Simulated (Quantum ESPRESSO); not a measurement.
Quantum ESPRESSO 7.5, DFT, PBE, plane waves, SSSP 1.1.2 efficiency PBE: Pt(111) slab of 9 layers, 1x1 (Pt9), unrelaxed, 9 atoms. Basis and mesh were picked for this test and aren't claimed converged.

```json
{
 "cell": "2.77, 2.77, 32.12 Å; 90, 90, 60°",
 "task": "scf",
 "k mesh": "6×6×1",
 "ecutwfc": "45 Ry",
 "ecutrho": "360 Ry",
 "occupations": "smearing",
 "smearing": "mv",
 "degauss": "0.02 Ry",
 "conv_thr": "9e-09 Ry",
 "tprnfor": "true",
 "tstress": "false",
 "diagonalization": "paro",
 "k-point pools (-nk)": "4",
 "mixing_mode": "plain (default)",
 "mixing_beta": "0.7 (default)",
 "mixing_ndim": "8 (default)",
 "k-points computed": "7",
 "bands": "86",
 "electrons": "144",
 "G-vectors of the density": "166543",
 "FFT grid": "36×36×375",
 "symmetry_operations": "12"
}
```

Hardware: AMD EPYC (Zen 5), 96 cores on 1 socket, no SMT, 12 L3 cache groups; 94 cores' worth of CPU time may be used.

Run on 48 ranks, it takes 10.0 s from launch to exit:

```bash
OMP_NUM_THREADS=1 mpirun -np 48 pw.x -nk 4 -in pw.in
```

From its output:

```
     Parallel version (MPI & OpenMP), running on      48 processor cores
     Number of MPI processes:                48
     Threads/MPI process:                     1
     K-points division:     npool     =       4
     R & G space division:  proc/nbgrp/npool/nimage =      12
     Subspace diagonalization in iterative solution of the eigenvalue problem:
     a serial algorithm will be used
     Using Slab Decomposition
     number of atoms/cell      =            9
     number of electrons       =       144.00
     number of Kohn-Sham states=           86
     kinetic-energy cutoff     =      45.0000  Ry
     charge density cutoff     =     360.0000  Ry
     scf convergence threshold =      9.0E-09
     mixing beta               =       0.7000
     number of iterations used =            8  plain     mixing
     12 Sym. Ops., with inversion, found ( 6 have fractional translation)
     number of k points=     7  Marzari-Vanderbilt smearing, width (Ry)=  0.0200
     Dense  grid:   166543 G-vectors     FFT dimensions: (  36,  36, 375)
     Smooth grid:    59071 G-vectors     FFT dimensions: (  24,  24, 270)
     Estimated max dynamical RAM per process >      25.32 MB
     Estimated total dynamical RAM >       1.07 GB
...
     init_run     :      0.48s CPU      0.51s WALL (       1 calls)
     electrons    :      8.49s CPU      8.70s WALL (       1 calls)
     forces       :      0.04s CPU      0.05s WALL (       1 calls)

     Called by init_run:
     wfcinit      :      0.05s CPU      0.06s WALL (       1 calls)
     potinit      :      0.20s CPU      0.20s WALL (       1 calls)
     hinit0       :      0.15s CPU      0.16s WALL (       1 calls)

     Called by electrons:
     c_bands      :      7.47s CPU      7.60s WALL (      22 calls)
     sum_band     :      0.59s CPU      0.62s WALL (      22 calls)
     v_of_rho     :      0.23s CPU      0.25s WALL (      23 calls)
     newd         :      0.16s CPU      0.18s WALL (      23 calls)
     mix_rho      :      0.03s CPU      0.03s WALL (      22 calls)

     Called by c_bands:
     init_us_2    :      0.04s CPU      0.05s WALL (      92 calls)
     paro_k       :      6.11s CPU      6.25s WALL (      44 calls)

     Called by paro_*:
     h_psi        :      2.79s CPU      2.86s WALL (     689 calls)
     s_psi        :      0.21s CPU      0.22s WALL (     689 calls)
     g_psi        :      0.05s CPU      0.05s WALL (     805 calls)

     Called by h_psi:
     h_psi:calbec :      0.40s CPU      0.41s WALL (     689 calls)
     vloc_psi     :      2.12s CPU      2.17s WALL (     689 calls)
     add_vuspsi   :      0.25s CPU      0.25s WALL (     689 calls)

     General routines
     calbec       :      0.45s CPU      0.47s WALL (     741 calls)
     fft          :      0.25s CPU      0.27s WALL (     308 calls)
     ffts         :      0.18s CPU      0.18s WALL (      45 calls)
     fftw         :      2.15s CPU      2.21s WALL (   37156 calls)
     interpolate  :      0.19s CPU      0.19s WALL (      23 calls)

     Parallel routines

     PWSCF        :      9.09s CPU      9.35s WALL
```

Wall times, medians of two to five repeats, each run alone on the node (launch to exit). Unless noted, each process is bound to its own block of adjacent cores. The build: conda-forge: Open MPI 5.0, OpenMP, OpenBLAS 0.3.34 (pthreads), FFTW, ScaLAPACK, ELPA; another build can shift the numbers. Scratch files lie in a memory file system.

### Question
Read the timing block: which change would cut the largest part, on the same cores and with the result kept within 1.0 meV/atom in energy, 10 meV/Å in forces (largest component)?

### Answer
The largest part is the rest of the band solver (c_bands and wfcinit less FFTs and projectors: overlaps, rotations, waiting, and the subspace diagonalisation, which this log doesn't time apart), 46 % of the time from launch to exit. One change that relieves it (others may too): going from diagonalization = paro to diagonalization = david (default), one of the fastest among the values tried that keep the result: 10.0 s to 6.0 s (1.7× as fast). The largest move is in this same part: from 4.6 s to 1.0 s plus another 1.0 s of subspace diagonalisation, which the Davidson run times apart. These two results differ by: energy equal as printed, forces (largest component) 0.31 meV/Å. Others tried: diago_thr_init = 1e-05, diagonalization = david (default) (6.1 s); diago_david_ndim = 3, diagonalization = david (default) (6.2 s); diago_david_ndim = 4, diagonalization = david (default) (6.3 s); diago_full_acc = true, diagonalization = david (default) (6.4 s); diagonalization = rmm-davidson (6.8 s); diagonalization = rmm-paro (7.0 s); diagonalization = rmm-davidson, diago_rmm_ndim = 2 (7.2 s); diagonalization = rmm-davidson, diago_rmm_ndim = 6 (7.6 s); diagonalization = rmm-davidson, diago_rmm_conv = true (7.6 s); diagonalization = cg, diago_cg_maxiter = 5 (9.0 s); diagonalization = cg (9.1 s).
